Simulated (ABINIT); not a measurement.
```xyz
3
Lattice="3.8126 0.0000 0.0000 -1.9063 3.3018 0.0000 0.0000 0.0000 17.0999" Properties=species:S:1:pos:R:3 pbc="T T T"
Zr    -0.0054    -0.0335     8.5738
Se     0.0171     2.2216    10.0809
Se     1.8946     1.1137     6.9952
```

Method: PBEsol, PAW (JTH v2.0 PBE PAW, files made for PBE) (plane waves; ABINIT 10.0.3).

The set-up and first iterations of an ABINIT log for a sheet of ZrSe2 (3 atoms in the cell):

```
 Symmetries : space group P1 (#  1); Bravais aP (primitive triclinic)

 -outvars: echo values of preprocessed input variables --------
            acell      1.0000000000E+00  1.0000000000E+00  1.0000000000E+00 Bohr
           diemac      2.00000000E+01
             ecut      2.00000000E+01 Hartree
              ixc     -116133
         kptrlatt        4    0    0      0    4    0      0    0    1
          kptrlen      2.88191095E+01
            natom           3
            nband          17
            ngfft          30      30     135
          ngfftdg          45      45     192
             nkpt          10
            nstep          50
             nsym           1
           ntypat           2
           occopt           6
        pawecutdg      4.00000000E+01 Hartree
         pawxcdev           0
            rprim      7.2047773817E+00  0.0000000000E+00  0.0000000000E+00
   [... lines left out ...]
           tsmear      7.34986508E-03 Hartree
            typat      1  2  2
           useylm           1
             xred     -6.4800000000E-03 -1.0133000000E-02  5.0139300000E-01
                       3.4090400000E-01  6.7284100000E-01  5.8952900000E-01
                       6.6557600000E-01  3.3729200000E-01  4.0907900000E-01
            znucl       40.00000   34.00000

== DATASET  1 ==================================================================

 Real(R)+Recip(G) space primitive vectors, cartesian coordinates (Bohr,Bohr^-1):
 R(1)=  7.2047774  0.0000000  0.0000000  G(1)=  0.1387968  0.0801344  0.0000000
 R(2)= -3.6023887  6.2395204  0.0000000  G(2)=  0.0000000  0.1602687  0.0000000
 R(3)=  0.0000000  0.0000000 32.3140711  G(3)=  0.0000000  0.0000000  0.0309463
 Unit cell volume ucvol=  1.4526582E+03 bohr^3
 Angles (23,13,12)=  9.00000000E+01  9.00000000E+01  1.19999999E+02 degrees

 Coarse grid specifications (used for wave-functions):

 getcut: wavevector=  0.0000  0.0000  0.0000  ngfft=  30  30 135
         ecut(hartree)=     20.000   => boxcut(ratio)=   2.05984

 Fine grid specifications (used for densities):

 getcut: wavevector=  0.0000  0.0000  0.0000  ngfft=  45  45 192
         ecut(hartree)=     40.000   => boxcut(ratio)=   2.08696

   1.87172840E+03                                ecore*ucvol(ha*bohr**3)

_setup2: Arith. and geom. avg. npw (full set) are    6204.688    6204.655
--- !BeginCycle
solver: {iscf: 17, nstep: 50, nline: 4, wfoptalg: 10, }
tolerances: {toldfe: 3.70E-14, }
...

     iter   Etot(hartree)      deltaE(h)  residm     nres2
 ETOT  1  -66.792454320460    -6.679E+01 6.363E-02 1.176E+01
 ETOT  2  -66.811993891956    -1.954E-02 6.275E-03 1.912E+00
 ETOT  3  -66.808268034619     3.726E-03 6.565E-04 2.749E-01
 ETOT  4  -66.808056053753     2.120E-04 1.626E-03 1.292E-02
 ETOT  5  -66.807954499255     1.016E-04 2.403E-04 3.185E-03
```

Task: Will this run converge, and how will it end?

Result: The run ended unconverged after 50 iterations. The total energy had settled for any practical use: its last change was 7.390E-13 Ha. Only the threshold toldfe = 3.70E-14 Ha was missed, which lies near the rounding noise of a total energy of this size. The log goes on:

```
   [... 41 lines left out ...]
 ETOT 47  -66.807795256705     5.542E-13 8.534E-09 3.430E-21
 ETOT 48  -66.807795256704     2.984E-13 1.282E-08 2.972E-21
 ETOT 49  -66.807795256704     8.669E-13 6.451E-09 1.255E-21
 ETOT 50  -66.807795256704    -7.390E-13 9.687E-09 6.939E-22

 Cartesian components of stress tensor (hartree/bohr^3)
  sigma(1 1)=  1.70614977E-05  sigma(3 2)=  2.99829403E-06
  sigma(2 2)=  2.13163846E-05  sigma(3 1)=  7.31064512E-06
  sigma(3 3)=  1.25794326E-06  sigma(2 1)= -2.74212990E-06
 scprqt:  WARNING -
  nstep=   50 was not enough SCF cycles to converge;
  maximum energy difference=  7.390E-13 exceeds toldfe=  3.700E-14

 ----iterations are completed or convergence reached----

 reduced coordinates (array xred) for    3 atoms
      -0.006480000000     -0.010133000000      0.501393000000
       0.340904000000      0.672841000000      0.589529000000
       0.665576000000      0.337292000000      0.409079000000
 cartesian forces (eV/Angstrom) at end:
    1      0.01905497379769    -0.04260048504422    -0.47755391573604
    2     -0.10313196984457    -0.01662830081170     0.24196112729017
    3      0.08407699604688     0.05922878585592     0.23559278844587
 frms,max,avg= 2.0159764E-01 4.7755392E-01  -2.066E-05  2.634E-05 -6.619E-05 e/A
 length scales=  1.000000000000  1.000000000000  1.000000000000 bohr
              =  0.529177208590  0.529177208590  0.529177208590 angstroms
   [... lines left out ...]
 Fermi (or HOMO) energy (hartree) =  -0.08109   Average Vxc (hartree)=  -0.15106
   [... lines left out ...]
local_psp           : -2.88466673842566E+02
internal            : -6.68079422482521E+01
'-kT*entropy'       :  1.46991531087319E-04
total_energy        : -6.68077952567211E+01
total_energy_eV     : -1.81793256157092E+03
...

-Cartesian components of stress tensor (GPa)         [Pressure= -3.8871E-01 GPa]
- sigma(1 1)=  5.01966507E-01  sigma(3 2)=  8.82128411E-02
- sigma(2 2)=  6.27149583E-01  sigma(3 1)=  2.15086569E-01
- sigma(3 3)=  3.70099622E-02  sigma(2 1)= -8.06762334E-02

 Calculation completed.
```

The starting cell was generated: these elements placed on a structure prototype, without a prior relaxation; it need not be a known phase or ordering of this composition. Its atoms were displaced at random. The potentials were made for another functional than the one used.

The run was DFT, PBEsol, plane waves, PAW (JTH v2.0 PBE PAW, files made for PBE). Main settings of its input:

- pseudos = [Zr.GGA_PBE-JTH.xml, Se.GGA_PBE-JTH.xml]
- ecut = 20 Ha
- pawecutdg = 40 Ha
- pawxcdev = 0
- ixc = -116133
- occopt = 6
- tsmear = 0.2 eV
- ngkpt = 4 4 1
- nshiftk = 1
- shiftk = 0 0 0
- potentials = JTH v2.0 PBE PAW
- nband = 17
